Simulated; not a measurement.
A one-dimensional Ba body, 2 atoms a period, off equilibrium:

```xyz
2
Lattice="14.0000 0.0000 0.0000 0.0000 11.0000 0.0000 0.0000 0.0000 6.1944" Properties=species:S:1:pos:R:3 pbc="T T T"
Ba     5.7006     5.5000     0.0000
Ba     8.2994     5.5000     3.0972
```

All values below come from PBE (plane waves to 420 eV, PAW). Mesh 1×1×50. No spin polarisation. One-dimensional cell, images about 11 Å apart. A hypothetical model. On relaxing, bonds broke or formed, so the name tells the start alone. Fermi–Dirac width 0.02 eV.

### Question
What forces act on the atoms (eV/Å, in the order given)?

### Answer
```tsv
atom	Fx	Fy	Fz
Ba1	-0.411	0.000	0.000
Ba2	0.411	0.000	0.000
```
